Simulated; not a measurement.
Given:

End structure of a constructed model of the (110) surface of bcc Mo, a layer of Ag in place of the second plane (bottom of the slab: a bare face, its two planes held):

```
CELL_PARAMETERS angstrom
      2.73735     0.00000     0.00000
     -0.91245     2.58080     0.00000
      0.00000     0.00000    27.50000
ATOMIC_POSITIONS crystal
  Mo 0.50000 0.50000 0.29878
  Mo 0.00000 0.00000 0.38005
  Mo 0.50000 0.50000 0.46123
  Mo 0.00000 0.00000 0.54096
  Ag 0.50000 0.50000 0.62961
  Mo 0.00000 0.00000 0.71690
```

Model: 6-atom slab, 11.1 Å thick at the start with caps and adatoms (thin: gaps and levels are the slab's own), 14x14x1 mesh, Fermi-Dirac 0.1 eV, dipole correction, 2 atoms held, the rest relaxed; start symmetry kept, larger cells not searched; no spin, no spin-orbit, no U. In PBE it lies 0.24 eV a 1x1 cell over the lowest computed structure of the same composition (a layer of Ag in place of the third plane).

Give the work function of the top face at the level PBE.

5.24 eV
